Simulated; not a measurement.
## Input and output of a self-consistent single point for a (110) slab of Cs2O2 (cut from a parent of space group no. 71; 8 atoms in the cell) (unnamed code)

Computed with PBEsol, default PAW files made with PBE (plane waves; the unnamed code).

The input file:

Unnamed-code input:
```yaml
# CsO
crystal:
  lattice:
    - [5.389076, 0.000000, 0.000000]
    - [-5.531569, 5.387192, 0.000000]
    - [0.000000, 0.000000, 20.315583]
  atoms:
    - { symbol: Cs, position: [0.492880, 0.810831, 0.411964] }
    - { symbol: Cs, position: [0.507120, 0.317951, 0.411964] }
    - { symbol: Cs, position: [0.492880, 0.498961, 0.588036] }
    - { symbol: Cs, position: [0.507120, 0.006081, 0.588036] }
    - { symbol: O, position: [1.000000, 0.327807, 0.479366] }
    - { symbol: O, position: [1.000000, 0.800974, 0.344563] }
    - { symbol: O, position: [1.000000, 0.015937, 0.655437] }
    - { symbol: O, position: [1.000000, 0.489104, 0.520634] }
basis:
  ecutwfc: 420.0
kpoints:
  mp_grid:
    grid: [5, 5, 1]
hamiltonian:
  xc: pbesol
  pseudopotentials:
    kind: paw
scf:
  occupations:
    method: fermi_dirac
    width: 0.05
output:
  forces: true
  eigenvalues: true
  stress: true
```

Log, with long lists cut:

```
WARN the atoms were moved onto the symmetric positions of the space group found under crystal.symmetry.tolerance 1.0e-5 (fractional …
WARN dft: RAYON_NUM_THREADS=1 ignored (pool sized by the plan → 1); use --threads N
Pseudopotentials: kind: paw
Pseudopotential: Cs, paw, valence charge 9
Pseudopotential: O, paw, valence charge 6
Crystal: 8 atoms, lattice volume = 589.802 Å³
Basis set: ecut = 420 eV, 11475 PW (Γ), exchange–correlation on 80×108×288 points (8 copies of the dense FFT grid, shifted against one another)
Bands: 38, of which v1, the nominal top of the filled ones, is band 30 counted from 1 (29 counted from 0)
Symmetry: 4 space group operations
Space group: C2/m (ITA 12), of the structure as read, at distance tolerance 8.4e-5 Å
k-points: 9 of 25
PAW frozen core: Cs, regenerated for the run's functional, and the local potential with it
PAW frozen core: O, regenerated for the run's functional, and the local potential with it
Initial density: superposition of atomic densities (neutral atoms: chi_scale 0, normalization atom), corrected by the library's trained network
Initial wavefunctions: pseudopotential atomic-orbital guess
Eigensolver: davidson
Functional: x = pbesol(κ = 0.804, μ = 0.12345679012345678), c = pbesol(β = 0.046)
SCF iter   1: F=—  HF=-24581.545674 eV  |F-HF|=—  |Δ(HF+E_count)|=         —  Δρ=1.28e-2  dr2=1.38e0  ethr=1.77e-3  ⟨swp⟩=13.6  Hψ=2243  notcnv=0  defer=12
all-band conjugate gradients solve this SCF's bands
preconditioner: auto → LDOS
SCF iter   2: F=—  HF=-24581.485452 eV  |F-HF|=—  |Δ(HF+E_count)|=   6.02e-2  Δρ=1.18e-2  dr2=3.00e-1  ethr=1.77e-3  ⟨swp⟩=2.0  Hψ=460  notcnv=0  defer=17
SCF iter   3: F=—  HF=-24581.468560 eV  |F-HF|=—  |Δ(HF+E_count)|=   1.69e-2  Δρ=3.88e-3  dr2=1.00e-1  ethr=5.00e-4  ⟨swp⟩=2.0  Hψ=371  notcnv=0  defer=17
SCF iter   4: F=—  HF=-24581.470023 eV  |F-HF|=—  |Δ(HF+E_count)|=   1.46e-3  Δρ=2.48e-3  dr2=5.70e-2  ethr=1.67e-4  ⟨swp⟩=2.0  Hψ=370  notcnv=0  defer=17
SCF iter   5: F=—  HF=-24581.468052 eV  |F-HF|=—  |Δ(HF+E_count)|=   1.97e-3  Δρ=2.86e-3  dr2=2.76e-2  ethr=9.50e-5  ⟨swp⟩=2.0  Hψ=434  notcnv=0  defer=17
SCF iter   6: F=—  HF=-24581.463471 eV  |F-HF|=—  |Δ(HF+E_count)|=   4.58e-3  Δρ=1.37e-3  dr2=8.14e-3  ethr=4.60e-5  ⟨swp⟩=2.0  Hψ=430  notcnv=0  defer=17
SCF iter   7: F=—  HF=-24581.463799 eV  |F-HF|=—  |Δ(HF+E_count)|=   3.27e-4  Δρ=4.24e-4  dr2=6.22e-4  ethr=1.36e-5  ⟨swp⟩=1.1  Hψ=418  notcnv=0  defer=17
SCF iter   8: F=—  HF=-24581.464307 eV  |F-HF|=—  |Δ(HF+E_count)|=   5.09e-4  Δρ=2.07e-4  dr2=1.56e-4  ethr=1.04e-6  ⟨swp⟩=2.0  Hψ=404  notcnv=0  defer=17
SCF iter   9: F=—  HF=-24581.464541 eV  |F-HF|=—  |Δ(HF+E_count)|=   2.34e-4  Δρ=3.42e-5  dr2=8.39e-6  ethr=2.60e-7  ⟨swp⟩=2.1  Hψ=534  notcnv=0  defer=17
SCF iter  10: F=—  HF=-24581.464538 eV  |F-HF|=—  |Δ(HF+E_count)|=   2.95e-6  Δρ=9.38e-6  dr2=9.91e-7  ethr=1.40e-8  ⟨swp⟩=2.3  Hψ=601  notcnv=0  defer=17
SCF iter  11: F=—  HF=-24581.464539 eV  |F-HF|=—  |Δ(HF+E_count)|=   6.95e-7  Δρ=4.34e-6  dr2=1.09e-7  ethr=1.65e-9  ⟨swp⟩=2.1  Hψ=519  notcnv=0  defer=17
SCF iter  12: F=-24581.464539 eV  HF=-24581.464539 eV  |F-HF|=1.60e-8  |Δ(HF+E_count)|=   1.71e-7  Δρ=5.97e-6  dr2=7.61e-8  ethr=1.67e-10  ⟨swp⟩=16.0  Hψ=1715  notcnv=0
SCF 1 converged in 12 iterations: F = -24581.464539 eV  dr2 = 7.61e-8
SCF converged after 12 iterations
Free energy (F): -24581.464539 eV
Harris-Foulkes:  -24581.464539 eV  (|F-HF|=1.60e-8)
Internal energy: -24581.281912 eV  (E = F + TS)
E sigma→0 (E₀):  -24581.373225 eV
Entropy (-TS):   -0.182627 eV (-22.828 meV/atom)
Fermi energy:    -1.707261 eV
--- Per-component energies (eV) ---
  E_band       = -607.883742
  E_kinetic    = 1256.625074
  E_local      = -18853.661629  (includes V_loc(G=0)·N_el)
  E_nonlocal   = 319.514313
  E_hartree    = 8884.824991
  E_xc         = -980.597591
  E_vxc        = -876.213347  (∫ρ·V_xc dr)
  E_paw        = -20538.623163  (= ΣΔE_a)
  E_vpaw       = -223.821618  (= ΣTr[D̂ρ^β])
  E_aug_tail   = 0.009272  (compensation charges beyond the density's cutoff)
  E_ewald      = 5329.909029
  E_core_change = 0.717792  (= ΣΔE_core)
  E_smearing   = -0.182627  (= −TS)
  E_closure    = -0.000000  (closes the sum)
  Σ components = -24581.464539   (vs F -24581.464539, Δ=0.00e0)
--- Forces (eV/Å), atoms counted from 1 ---
  atom   1  Cs     0.04296529     0.07367589    -0.65962112
  atom   2  Cs    -0.07251408    -0.04489834    -0.65962112
  atom   3  Cs     0.07251408     0.04489834     0.65962112
  atom   4  Cs    -0.04296529    -0.07367589     0.65962112
  atom   5  O     -0.85732006     0.83494350     0.78589962
  atom   6  O     -0.03229435     0.03145145     1.17878293
  atom   7  O      0.03229435    -0.03145145    -1.17878293
  atom   8  O      0.85732006    -0.83494350    -0.78589962
  max |Σ_I F_I| component: 1.11e-16 eV/Å
--- Stress (GPa, compression-positive) ---
       -0.587057       0.305414       0.279396
        0.305414      -0.570900      -0.272104
        0.279396      -0.272104      -0.919762
  P = ⅓ Tr σ = -0.6926 GPa (-6.926 kbar)
  The stress holds the Pulay correction. Without it, at fixed plane waves, as pw.x and ABINIT print it: P = -0.7842 GPa
--- Band table (eV; the first three rows and the last of 9) ---
  k-point 0: bands = ["-22.9523", "-22.6395", "-22.3746", "-22.3267", "-21.7162", "-16.2919", "-16.2918", "-15.8650", "-10.2358", "-10.1580", "-10.1210", "-10.0185", "-9.7478", "-9.2831", "-9.1795", "-8.9800", "-8.9149", "-8.8462", "-8.7997", [...]
  k-point 1: bands = ["-22.9027", "-22.6095", "-22.4133", "-22.3589", "-21.7303", "-16.3056", "-16.3053", "-15.8743", "-10.1442", "-10.0862", "-10.0110", "-9.9068", "-9.6877", "-9.3590", "-9.1890", "-9.0183", "-8.9731", "-8.9528", "-8.8975", [...]
  k-point 2: bands = ["-22.7863", "-22.5448", "-22.5074", "-22.4336", "-21.7512", "-16.3276", "-16.3267", "-15.8895", "-9.9275", "-9.8725", "-9.8311", "-9.6303", "-9.5281", "-9.4442", "-9.3699", "-9.2220", "-9.1752", "-9.1656", "-9.0429", "-8.9684", [...]
  k-point 8: bands = ["-22.6770", "-22.5513", "-22.5230", "-22.4285", "-21.8391", "-16.3705", "-16.3690", "-15.9177", "-10.3344", "-10.1217", "-9.9580", "-9.8711", "-9.8499", "-9.5475", "-9.1369", "-9.0271", "-8.8383", "-8.7403", "-8.5633", [...]
```

The run converged in 12 iterations.

The starting cell comes from a database of computed structures (which also holds hypothetical and non-ambient phases and stackings), without a prior relaxation at this level. The slab is cut from that crystal, and its faces are unrelaxed. Its lattice was rescaled by up to half a per cent. Spin polarisation is off, though cut faces can carry moments; the slab shows no gap. Forces in this geometry exceed 1 eV/Å.
